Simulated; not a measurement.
A structure of (Ga,Sc)2O3 alloy cell GaSc7O12 (corundum start) off equilibrium:

```xyz
40
Lattice="-0.0007 -6.1548 -4.7504 -5.3288 3.0766 -4.7501 5.3298 3.0780 -4.7504" Properties=species:S:1:pos:R:3 pbc="T T T"
Sc     2.6671     1.5413    -7.4528
Sc    -2.6649     1.5043    -7.4498
Sc    -0.0297    -3.0550    -7.4469
Sc     0.0270     0.0174   -12.1962
Ga    -2.6830    -1.5113    -6.7946
Sc     2.6862    -1.5395    -6.7984
Sc    -0.0068     3.0792    -6.8384
Sc    -0.0057    -0.0135    -2.0475
Sc     2.6992     1.5247    -4.4289
Sc    -2.6935     1.5208    -4.4258
Sc     0.0007    -3.0744    -4.4230
Sc     0.0021     0.0319    -9.1802
Sc    -2.6593    -1.5446    -9.7876
Sc     2.6530    -1.5203    -9.8279
Ga     0.0339     3.0753    -9.8313
Sc    -0.0086    -0.0118    -5.0779
O     -1.5799    -0.0017   -10.6868
O     -1.6675    -2.9841    -5.9637
O     -4.3121     1.4805    -5.8962
O      1.0791     1.5125    -5.9543
O      1.5987    -0.0155    -3.5570
O      1.5626     3.0460    -8.3455
O      4.2549    -1.5414    -8.3317
O     -1.0774    -1.4966    -8.2957
O      0.7698    -4.4641    -5.9216
O      0.7890    -1.3694   -10.6896
O      3.5795     0.1417    -5.9122
O     -1.8904     0.0823    -5.9794
O     -0.7562     4.4731    -8.3303
O     -0.8126     1.3766    -3.5684
O     -3.4727    -0.2020    -8.2805
O      1.8670    -0.1627    -8.2946
O     -1.8844     2.8892    -5.9378
O      3.4399     2.9358    -5.9549
O      0.8500     1.4717   -10.6882
O      0.8220    -1.7079    -5.9210
O      1.8600    -2.9321    -8.3131
O     -3.4228    -2.9152    -8.2712
O     -0.7954    -1.3780    -3.5627
O     -0.8121     1.7327    -8.3548
```

Level of theory: PBE (plane waves to 420 eV, PAW). No spin–orbit coupling. Its k-point mesh 3×3×3, Fermi–Dirac width 0.01 eV.

### Question
What forces act on the atoms (eV/Å, in the order given), and what is the pressure?

### Answer
| atom | Fx | Fy | Fz |
|---|---|---|---|
| Sc1 | 0.052 | -0.042 | -0.090 |
| Sc2 | -0.050 | -0.010 | -0.043 |
| Sc3 | 0.029 | -0.049 | -0.051 |
| Sc4 | -0.018 | 0.061 | -0.048 |
| Ga5 | -0.042 | -0.061 | 0.065 |
| Sc6 | 0.039 | 0.034 | 0.045 |
| Sc7 | 0.021 | 0.010 | -0.008 |
| Sc8 | 0.011 | -0.033 | 0.036 |
| Sc9 | -0.057 | 0.000 | 0.051 |
| Sc10 | 0.016 | -0.048 | 0.043 |
| Sc11 | -0.062 | 0.024 | 0.090 |
| Sc12 | 0.062 | 0.015 | 0.048 |
| Sc13 | -0.002 | 0.023 | 0.008 |
| Sc14 | 0.010 | 0.050 | -0.045 |
| Ga15 | -0.032 | -0.067 | -0.065 |
| Sc16 | -0.034 | -0.007 | -0.036 |
| O17 | 0.023 | 0.004 | -0.003 |
| O18 | 0.028 | -0.137 | 0.098 |
| O19 | 0.057 | 0.147 | -0.133 |
| O20 | 0.024 | 0.004 | -0.011 |
| O21 | 0.052 | -0.001 | 0.035 |
| O22 | 0.103 | -0.021 | 0.098 |
| O23 | 0.046 | -0.028 | -0.006 |
| O24 | 0.054 | 0.051 | -0.079 |
| O25 | -0.009 | 0.023 | 0.011 |
| O26 | -0.008 | 0.022 | 0.003 |
| O27 | -0.133 | -0.045 | -0.098 |
| O28 | 0.099 | 0.122 | 0.133 |
| O29 | 0.017 | 0.072 | 0.079 |
| O30 | -0.027 | 0.045 | -0.035 |
| O31 | -0.070 | 0.078 | -0.098 |
| O32 | -0.047 | 0.026 | 0.006 |
| O33 | -0.031 | -0.054 | 0.000 |
| O34 | 0.026 | -0.006 | -0.018 |
| O35 | -0.035 | -0.061 | 0.000 |
| O36 | -0.018 | 0.020 | 0.018 |
| O37 | -0.003 | -0.006 | 0.000 |
| O38 | 0.001 | -0.091 | -0.060 |
| O39 | -0.011 | -0.019 | 0.000 |
| O40 | -0.079 | -0.045 | 0.060 |

Pressure: -0.28 GPa.
